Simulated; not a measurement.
A calculation on rock-salt LaSe returned lattice constant a 6.106 Å, bulk modulus 68.5 GPa, formation enthalpy -1.992 eV/atom.

For reference: formation enthalpy -2.099 eV/atom (measured, 298 K, copied from a table, unchecked, not corrected to a static lattice; as tabulated in Wang et al. (2021), doi:10.1038/s41598-021-94550-5).

Q: Which level of theory produced these numbers?
A. HSE06
B. PBE
C. PBE0
D. PBEsol

A: B, PBE

The others give: HSE06 6.078 Å, 74.8 GPa, -2.198 eV/atom; PBEsol 6.019 Å, 77.1 GPa, -2.028 eV/atom; PBE0 6.077 Å, 75.4 GPa, -2.207 eV/atom.

Unless a cell is named, each level is at its own relaxed cell (HSE06 28.06, PBE 28.46, PBE0 28.06, PBEsol 27.26 Å³/atom).

Caveats: an element that serves as reference has a cell well above its measured volume (PBE, HSE06 and PBE0). The program's density-functional and Hartree–Fock values are scalar-relativistic unless marked +SOC, with PAW data made under PBE.
